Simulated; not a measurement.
# A computed series for Yb: pressure series

Consider Yb in the fcc (Cu type) structure (space group Fm-3m, No. 225; a = 5.067 Å).

Cell and atoms are relaxed at each pressure.

Level of theory: PBEsol, PAW, 420 eV (spin-orbit coupling left out), earlier PAW set.

Notes on the quantities. enthalpy: H = E + PV relative to the base's energy.

```csv
variant,shortest interatomic distance,enthalpy
base,6.770 bohr,–
pressure −2 GPa,7.036 bohr,-0.43 eV/atom
pressure −1 GPa,6.889 bohr,-0.21 eV/atom
pressure 1.8 GPa,?,+0.35 eV/atom
pressure 4.2 GPa,6.432 bohr,+0.79 eV/atom
pressure 9 GPa,6.188 bohr,+1.57 eV/atom
pressure 18 GPa,5.891 bohr,+2.86 eV/atom
pressure 30 GPa,5.641 bohr,+4.36 eV/atom
pressure 45 GPa,5.435 bohr,+6.02 eV/atom
pressure 60 GPa,5.286 bohr,+7.53 eV/atom
```

**Question.** Some entries are withheld; estimate them.

**Answer.** 
- pressure 1.8 GPa, shortest interatomic distance: 6.602 bohr

The state of the 4f shell was not checked for lower solutions. Load acts through the strain it causes; cell and atoms are relaxed under it. Stability against distortions was not tested. Competing high-pressure phases were not computed. Seeded moments were not kept for the base. The final runs are not spin-polarised.
